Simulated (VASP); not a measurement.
## InP: transverse stress against strain

InP (zinc blende, F-43m, 25.380 Å³/atom and stress up to 0.02 GPa in the relaxed cell, cube axes along x, y and z) under a strain ε along a cube axis (axis z), the other axes held. PBEsol in VASP (plane waves, PAW), 480 eV, 10×10×10 Γ-centred mesh, Gaussian smearing 0.05 eV; ions are relaxed, or left where forces stay under 0.02 eV/Å, within the symmetry of each cell. Stress is positive for a compressed cell.

Here s stands for strain and y for stress xx.

| strain (%) | stress xx (GPa) |
|---|---|
| -1.50 | 0.86 |
| -1.00 | 0.57 |
| -0.50 | 0.29 |
| 0.00 | 0.02 |
| 0.50 | -0.24 |
| 1.00 | -0.49 |
| 1.50 | -0.73 |
| 3.00 | ? |

Fit y of the 7 rows that show it with a straight line. Means: s 0, y 0.040. About the means, the sum of products is -3.7100 and the sum of squares of s is 7.0000; the slope is their ratio. Least squares gives y = 0.040 - 0.5300·s. Residuals (row less fit): 0.025, 0.000, -0.015, -0.020, -0.015, 0.000, 0.025; standard error 0.020 (degrees of freedom: 5). The slope gives the elastic constant C12 = 53.0 ± 0.8 GPa (± standard error of the fit, which holds the terms cut off).

Q: Estimate the missing y (s = 3.00); what did the run itself give?

A: y = 0.040 - 0.5300 × 3.0 = -1.550 GPa. The calculation gives -1.40 GPa, 0.150 GPa above the prediction (6.6 % of the range of y in the table). The row lies outside the fitted rows, so this is an extrapolation. From the scatter of the fitted rows alone, a prediction at this place has a standard error of 0.032 GPa, so the miss is 4.7 times that.

A polynomial of degree 2 through the 12 other runs of the series gives -1.39 there, so most of the miss is curvature that the fit leaves out. Rows are the converged runs of the series near zero and its far end, less any whose ions stayed unrelaxed beside relaxed ones; series whose fitted rows scatter by over a few per cent of the range, as at a crossing or softening among them, aren't shown in this form. Most that stay on the fit to the last digits aren't either.
